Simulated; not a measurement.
A structure of tetragonal KNbO3 (0 0 1) on germanium (0 0 1) (film strained to the substrate, started from cuts of the bulks and a machine-learned relaxation; slabs Ge12 and K3Nb3O9, which can lie off the formulas) off equilibrium:

```
CELL_PARAMETERS angstrom
      4.07294     0.00000    -0.00763
      0.00000     4.07294     0.01196
     -0.05950     0.09314    31.87521
ATOMIC_POSITIONS crystal
  Ge 0.01247 0.00029 0.08700
  Ge 0.51289 0.08162 0.04358
  Ge 0.50334 0.49757 0.17588
  Ge 0.00362 0.49836 0.13128
  Ge 0.99925 0.99998 0.26591
  Ge 0.49832 0.99614 0.22077
  Ge 0.50033 0.50408 0.35594
  Ge 0.99840 0.49844 0.31096
  Ge 0.02426 0.00989 0.44503
  Ge 0.52070 0.00308 0.40053
  Ge 0.54114 0.42705 0.53168
  Ge 0.03826 0.50854 0.48897
  K  0.21307 0.92828 0.62292
  Nb 0.71713 0.42686 0.68790
  O  0.73863 0.91684 0.69476
  O  0.23981 0.41755 0.69452
  O  0.73129 0.42313 0.63056
  K  0.23010 0.91605 0.75534
  Nb 0.72769 0.40554 0.82079
  O  0.75169 0.91652 0.82798
  O  0.25336 0.41596 0.82774
  O  0.74191 0.41553 0.76307
  K  0.23798 0.90351 0.88806
  Nb 0.72912 0.38841 0.95281
  O  0.76771 0.92045 0.95972
  O  0.26729 0.41950 0.96024
  O  0.75025 0.41085 0.89507
```

All values below come from PBE (plane waves to 420 eV, PAW). Spin–orbit coupling is left out; the runs are not spin-polarised. Its k-point mesh 6×6×1, Fermi–Dirac width 0.05 eV.

Question: What forces act on the atoms (eV/Å, in the order given), and what is the pressure?

Answer: 
```tsv
atom	Fx	Fy	Fz
Ge1	0.002	-0.355	-0.102
Ge2	0.129	0.414	-0.153
Ge3	0.020	-0.029	0.092
Ge4	0.023	0.081	0.100
Ge5	0.025	-0.031	0.002
Ge6	0.033	0.016	0.056
Ge7	0.069	-0.018	-0.077
Ge8	0.022	0.044	-0.046
Ge9	-0.059	-0.090	-0.162
Ge10	-0.010	0.033	-0.049
Ge11	-0.027	-0.269	0.251
Ge12	-0.008	0.228	0.004
K13	0.012	0.015	0.055
Nb14	-0.160	0.104	-0.534
O15	-0.005	-0.099	-0.088
O16	0.170	-0.012	-0.044
O17	0.004	0.030	0.717
K18	0.012	-0.009	0.025
Nb19	-0.223	-0.148	-0.555
O20	-0.024	0.149	-0.111
O21	0.214	-0.013	-0.070
O22	-0.040	-0.013	0.680
K23	0.021	0.001	0.046
Nb24	-0.106	0.055	-1.101
O25	-0.088	-0.026	0.218
O26	0.061	0.011	-0.034
O27	-0.065	-0.069	0.879
```

Pressure: -1.88 GPa.
